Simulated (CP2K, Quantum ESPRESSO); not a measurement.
A CP2K input for a self-consistent single point of Rb₂S (Fm-3m, 3 atoms in the cell) (DFT PBEsol, GPW, DZVP-MOLOPT-PBE-GTH basis, GTH-PBE potentials (POTENTIAL_UZH)):

```
&GLOBAL
  PROJECT rb2s
  RUN_TYPE ENERGY_FORCE
  PRINT_LEVEL LOW
&END GLOBAL
&FORCE_EVAL
  METHOD Quickstep
  STRESS_TENSOR ANALYTICAL
  &DFT
    BASIS_SET_FILE_NAME BASIS_MOLOPT_UZH
    POTENTIAL_FILE_NAME POTENTIAL_UZH
    &QS
      METHOD GPW
      EPS_DEFAULT 1E-10
    &END QS
    &MGRID
      CUTOFF 500
      REL_CUTOFF 60
      NGRIDS 5
    &END MGRID
    &SCF
      SCF_GUESS ATOMIC
      EPS_SCF 1E-7
      MAX_SCF 100
      ADDED_MOS 5
      &DIAGONALIZATION
        ALGORITHM STANDARD
      &END DIAGONALIZATION
      &MIXING
        METHOD BROYDEN_MIXING
        ALPHA 0.3
        NBUFFER 8
      &END MIXING
      &SMEAR ON
        METHOD FERMI_DIRAC
        ELECTRONIC_TEMPERATURE [K] 580.23
      &END SMEAR
    &END SCF
    &KPOINTS
      SCHEME MONKHORST-PACK 5 5 5
    &END KPOINTS
    &XC
      &XC_FUNCTIONAL
        &PBE
          PARAMETRIZATION PBESOL
        &END PBE
      &END XC_FUNCTIONAL
    &END XC
    &PRINT
      &MO
        EIGENVALUES T
        OCCUPATION_NUMBERS T
        NDIGITS 8
        FILENAME mo
        &EACH
          QS_SCF 0
        &END EACH
        ADD_LAST NUMERIC
      &END MO
      &MULLIKEN OFF
      &END MULLIKEN
    &END PRINT
  &END DFT
  &SUBSYS
    &CELL
      A 5.40535600 0.00000000 0.00000000
      B 2.70267800 4.68117600 0.00000000
      C 2.70267800 1.56039200 4.41345500
      PERIODIC XYZ
    &END CELL
    &COORD
      SCALED
      Rb       0.75000000     0.75000000     0.75000000
      Rb       0.25000000     0.25000000     0.25000000
      S        0.00000000     0.00000000     0.00000000
    &END COORD
    &KIND Rb
      BASIS_SET DZVP-MOLOPT-PBE-GTH-q9
      POTENTIAL GTH-PBE-q9
    &END KIND
    &KIND S
      BASIS_SET DZVP-MOLOPT-PBE-GTH-q6
      POTENTIAL GTH-PBE-q6
    &END KIND
  &END SUBSYS
  &PRINT
    &FORCES ON
    &END FORCES
    &STRESS_TENSOR ON
    &END STRESS_TENSOR
  &END PRINT
&END FORCE_EVAL
```

### Question
Translate this input to Quantum ESPRESSO.

### Answer
This is the input that was run; spellings and numerical settings could be chosen otherwise.

```fortran
&CONTROL
   calculation = 'scf'
   prefix = 'run'
   outdir = './out'
   pseudo_dir = './'
   verbosity = 'high'
   tprnfor = .true.
   tstress = .true.
/
&SYSTEM
   ibrav = 2
   A = 7.64432800
   nat = 3
   ntyp = 2
   ecutwfc = 55
   occupations = 'smearing'
   smearing = 'fermi-dirac'
   degauss = 0.0036749
/
&ELECTRONS
   conv_thr = 1.0d-10
   mixing_beta = 0.5
/
ATOMIC_SPECIES
Rb    85.4678  Rb.upf
S     32.0600  S.upf
ATOMIC_POSITIONS {angstrom}
Rb   -5.73324600    5.73324600    5.73324600
Rb   -1.91108200    1.91108200    1.91108200
S     0.00000000    0.00000000    0.00000000
K_POINTS {automatic}
5 5 5  0 0 0
```

Basis settings and potentials, where a program has them, do not carry over. This input uses DFT, PBEsol, plane waves, PseudoDojo standard norm-conserving (PBESOL) pseudopotentials. Both were run: pressure 0.77 GPa in CP2K and 0.20 in Quantum ESPRESSO; gap on the mesh 2.109 eV in CP2K and 2.058 in Quantum ESPRESSO.

On CP2K: the starting cell comes from a database of computed structures (which also holds hypothetical and non-ambient phases and stackings), without a prior relaxation at this level. Its lattice was rescaled by a random factor within 2.5 % of one. Values carry the incompleteness of an atom-centred basis. The potentials were made for another functional than the one used.

On Quantum ESPRESSO: the starting cell comes from a database of computed structures (which also holds hypothetical and non-ambient phases and stackings), without a prior relaxation at this level. Its lattice was rescaled by a random factor within 2.5 % of one.
